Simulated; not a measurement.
# 2 layers of MoSe2, twisted by 32.2° (MoSe2 trigonal-prismatic (1H))

These are PBE+D3(BJ) (plane waves to 420 eV, PAW) values and carry that method's errors. Scalar-relativistic, without spin–orbit coupling; the runs are not spin-polarised; PBE gaps are too small against experiment. Its k-point mesh 3×3×1, Fermi–Dirac width 0.01 eV. A dipole correction is on.

- gap between facing atomic planes = 3.29 Å
- step of the vacuum level across the stack (top less bottom) = 0.00 eV
- interaction energy of the frozen layers = -27.9 meV/Å²
- interaction energy without the D3 term at this geometry = +6.1 meV/Å²
- PBE gap over the mesh and listed points off it = 1.40 eV
- valence and conduction edges under the vacuum level of the lower face = 5.18 and 3.79 eV

```xyz
78
Lattice="11.8344 0.0000 0.0000 -5.9172 10.2489 0.0000 0.0000 0.0000 27.9300" Properties=species:S:1:pos:R:3 pbc="T T T"
Se     1.8207     0.5293     8.9609
Se     0.9125     3.6770     8.9600
Se     0.0000     6.8326     8.9569
Se    -0.9095     9.9839     8.9635
Se     4.0968     2.8908     8.9601
Se     3.1839     6.0446     8.9635
Se     2.2766     9.2006     8.9600
Se     7.2826     2.1025     8.9601
Se     6.3723     5.2556     8.9601
Se     5.4653     8.4075     8.9609
Se    10.4657     1.3121     8.9609
Se    -2.2744     4.4693     8.9635
Se    -3.1891     7.6202     8.9600
Mo     0.4506     1.8405    10.6360
Mo    -0.4466     4.9947    10.6346
Mo    -1.3684     8.1383    10.6346
Mo     3.6417     1.0536    10.6367
Mo     2.7307     4.2005    10.6385
Mo     1.8150     7.3648    10.6346
Mo     6.8314     0.2646    10.6385
Mo     5.9172     3.4163    10.6342
Mo     5.0088     6.5683    10.6367
Mo     4.0981     9.7189    10.6360
Mo     9.1011     2.6270    10.6367
Mo     8.1896     5.7838    10.6385
Mo    -4.5486     8.9385    10.6360
Se     1.8193     0.5364    12.3091
Se     0.9106     3.6729    12.3151
Se     0.0000     6.8326    12.3179
Se    -0.9113     9.9748    12.2974
Se     4.1044     2.8910    12.3149
Se     3.1769     6.0507    12.2974
Se     2.2811     9.2011    12.3151
Se     7.2786     2.1090    12.3149
Se     6.3687     5.2490    12.3149
Se     5.4721     8.4052    12.3091
Se    10.4603     1.3073    12.3091
Se    -2.2656     4.4723    12.2974
Se    -3.1917     7.6239    12.3151
Se    -1.8128     7.3580    15.6151
Se     0.4515     5.0000    15.6151
Se     1.3614     8.1399    15.6151
Se    -4.0980     9.7125    15.6209
Se     2.7255     2.6250    15.6149
Se     3.6517     5.7766    15.6326
Se     4.5431     8.9416    15.6209
Se     5.0059     0.2741    15.6326
Se     5.9172     3.4163    15.6121
Se     6.8278     6.5761    15.6149
Se     8.1984     1.0478    15.6149
Se     9.0941     4.1982    15.6326
Se    -0.4451     1.8437    15.6209
Mo    -2.2755     9.1953    17.2933
Mo     0.0000     6.8326    17.2958
Mo     0.9141     9.9843    17.2915
Mo     1.3686     1.3104    17.2940
Mo     2.2724     4.4651    17.2915
Mo     3.1839     7.6219    17.2933
Mo    10.0153     0.5300    17.2940
Mo     4.5488     2.1106    17.2954
Mo     5.4706     5.2542    17.2954
Mo     6.3678     8.4085    17.2940
Mo     7.7322     2.8841    17.2954
Mo    -3.1865     6.0484    17.2915
Mo    -0.9084     3.6806    17.2933
Se    -1.8204     7.3582    18.9699
Se     0.4551     4.9933    18.9699
Se     1.3653     8.1464    18.9699
Se    -4.0966     9.7196    18.9691
Se     2.7282     2.6287    18.9700
Se     3.6429     5.7796    18.9665
Se     4.5485     8.9369    18.9691
Se     5.0077     0.2650    18.9665
Se     5.9172     3.4163    18.9731
Se     6.8297     6.5719    18.9700
Se     8.1938     1.0483    18.9700
Se     9.1011     4.2043    18.9665
Se    -0.4519     1.8414    18.9691
```
